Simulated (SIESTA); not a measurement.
Troubleshooting SIESTA: a failed run on VSe (P1, 4 atoms in the cell). The aim is a self-consistent single point with DFT, LDA PW92, numerical atomic orbitals DZP, PseudoDojo LDA standard norm-conserving potentials (rewritten from UPF to PSML).

The input file:

```
# files in the folder: V.psml Se.psml (PseudoDojo LDA standard)
SystemName  VSe
SystemLabel vse

NumberOfAtoms                4
NumberOfSpecies              2
%block ChemicalSpeciesLabel
  1 23 V
  2 34 Se
%endblock ChemicalSpeciesLabel
LatticeConstant              1.0 Bohr
%block LatticeVectors
     6.857872798    0.000000000    0.000000000
     0.000000000    6.857872798    0.000000000
     0.000000000    0.000000000   12.419695831
%endblock LatticeVectors
AtomicCoordinatesFormat      ScaledCartesian
%block AtomicCoordinatesAndAtomicSpecies
     3.390381438    3.555457294   -0.091284764  1
    -0.095310716   -0.231254329    0.062110899  1
     0.099912349    3.439483807    9.202423305  2
     3.462896585    0.094186025    3.246446392  2
%endblock AtomicCoordinatesAndAtomicSpecies

XC.functional                LDA
XC.authors                   PW92
PAO.BasisSize                DZVP
PAO.EnergyShift              0.01 Ry
MeshCutoff                   400 Ry
%block kgrid.MonkhorstPack
    6   0   0  0.0
    0   6   0  0.0
    0   0   4  0.0
%endblock kgrid.MonkhorstPack
OccupationFunction           FD
ElectronicTemperature        0.1 eV

MaxSCFIterations             150
SCF.Mixer.Method             Pulay
SCF.Mixer.Weight             0.1
SCF.Mixer.History            8
SCF.DM.Tolerance             1.0E-04
Diag.ParallelOverK           true
WriteForces                  true
```

Output, abridged:

```
reinit: Reading from file input.fdf

reinit: System Name: VSe
reinit: System Label: vse

size_name: Incorrect basis-size option specified, active options are:
  SZ or MINIMAL
  SZP, SZSP, SZ1P, SZP1
  DZ
  DZP, DZSP, DZP1, DZ1P or STANDARD
  DZDP, DZP2, DZ2P
  TZ
  TZP, TZSP, TZP1, TZ1P
  TZDP, TZP2, TZ2P
  TZTP, TZP3, TZ3P

Stopping Program from Node:    0
Stopping Program from Node:    0
```

Q: Read the log: what does the program object to, and what is the fix?

A: The fault is the basis size: PAO.BasisSize is set to DZVP, a name that the program does not know. The key takes a closed list of words, and names differ between codes. To fix it, use one of the words that the log lists, here DZP for a double-zeta basis with polarisation. The program stopped before any SCF iteration.

An input that runs soundly differs in these lines (not the only fix; some lines may just follow from the change or write a value another way):
```diff
-PAO.BasisSize                DZVP
+PAO.BasisSize                DZP
```

With that input, the run converged in 13 iterations: free energy E − TS -10606.4045 eV; Fermi level (on the code's own zero) -5.21 eV; pressure -3.90 GPa; largest force (vector length) 2.045 eV/Å (DFT, LDA PW92, numerical atomic orbitals DZP, PseudoDojo LDA standard norm-conserving potentials (rewritten from UPF to PSML)).

On the sound input: the starting cell comes from a database of computed structures (which also holds hypothetical and non-ambient phases and stackings), without a prior relaxation at this level. Its atoms were displaced at random from the sites of space group no. 129. Spin polarisation is off, so a magnetic state, if there is one, cannot be reached. Values carry the incompleteness of an atom-centred basis. With a pressure of about -4 GPa the cell is away from its equilibrium volume at this level. Forces in this geometry exceed 1 eV/Å.
